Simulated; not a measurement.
Effect of tensor shear ε_xz = +0.57 % on PtSe2

Take PtSe2 in the CdI2 type structure (space group P-3m1, No. 164; a = 3.7385 Å, c = 4.6350 Å; layered; relaxed with 0.1 eV smearing) as the base. Axes: x lies along a and z along c of the hexagonal cell.

One thing is altered: tensor shear ε_xz = +0.57 % (engineering shear γ = 0.0114), atoms relaxed at fixed cell.

The values are results of PBEsol-D3(BJ), PAW, 420 eV (no SOC), not measurements. Γ-centred 18×18×13 mesh, Fermi–Dirac width 0.1 eV.

```tsv
quantity	base	changed	shift
volume per atom	18.70 Å³	18.70 Å³	0.00 Å³
space group	P-3m1 (No. 164)	P-1 (No. 2)	–
shortest interatomic distance	2.500 Å	2.497 Å	-0.0024 Å
energy relative to the base (free energy F)	0 meV/atom	+0.5 meV/atom	+0.5 meV/atom
pressure (mean of the normal stresses, compression positive)	0.0 GPa	0.0 GPa	0.0 GPa
band gap	zero	zero	–
largest internal atomic displacement	–	0.011 Å	–
stress (xx, yy, zz, yz, xz, xy; compression positive)	–	(0.0, 0.0, 0.0, 0.0, -0.7, 0.4) GPa	–
```

The cells carry an imposed strain or load. Stability against distortions was not tested. All final runs are without spin polarisation.
